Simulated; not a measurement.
# InP under a change: uniaxial strain ε_zz = −1.40 %

Base system: InP in the zinc blende structure (space group F-43m, No. 216; a = 5.9598 Å). Axes: x, y, z lie along the cube axes.

It is then changed as follows: uniaxial strain ε_zz = −1.40 %, all other strain components held at zero, atoms relaxed at fixed cell.

Level of theory: PBE (PAW; 420 eV plane waves; no spin-orbit coupling), earlier PAW set. Γ-centred 10×10×10 mesh, Fermi–Dirac width 0.05 eV.

```tsv
quantity	base	changed	shift
volume per atom	26.46 Å³	26.09 Å³	-0.37 Å³
space group	F-43m (No. 216)	I-4m2 (No. 119)	–
shortest interatomic distance	2.581 Å	2.569 Å	-0.012 Å
energy relative to the base (free energy F)	0 meV/atom	+1.4 meV/atom	+1.4 meV/atom
pressure (mean of the normal stresses, compression positive)	0.00 GPa	0.86 GPa	+0.86 GPa
band gap	0.44 eV	0.47 eV	+0.03 eV
gap character	direct at Γ	direct at Γ	–
electron mass (principal values)	0.037 mₑ (at Γ)	0.040 mₑ along z, 0.043 mₑ along x and y (at Γ)	–
valence-band top at Γ (three highest levels, from the VBM)	0.00, 0.00, 0.00 eV	0.00, -0.06, -0.06 eV	–
valley order (the lowest conduction-band minima on the path, energy above the VBM, named in the base's zone)	Γ 0.44 eV; L along ⟨111⟩ 1.38 eV; X along ⟨100⟩ 1.85 eV	Γ 0.47 eV; L along [1-11] 1.37 eV; X along [001] 1.74 eV; X along [100] 1.81 eV	–
stress (xx, yy, zz, yz, xz, xy; compression positive)	–	(0.67, 0.67, 1.23, 0.00, 0.00, 0.00) GPa	–
```

Final structure:

```yaml
crystal:
  lattice:
    - [0.00000, 2.97990, 2.93818]
    - [2.97990, 0.00000, 2.93818]
    - [2.97990, 2.97990, 0.00000]
  atoms:
    - { symbol: P, position: [0.75000, 0.75000, 0.75000] }
    - { symbol: In, position: [0.00000, 0.00000, 0.00000] }
```

Effective masses come from finite differences of ±0.01 Å⁻¹. One number stands for values within 4 % of each other. No phonon test of stability was made. k-point labels follow each cell's own Brillouin zone.
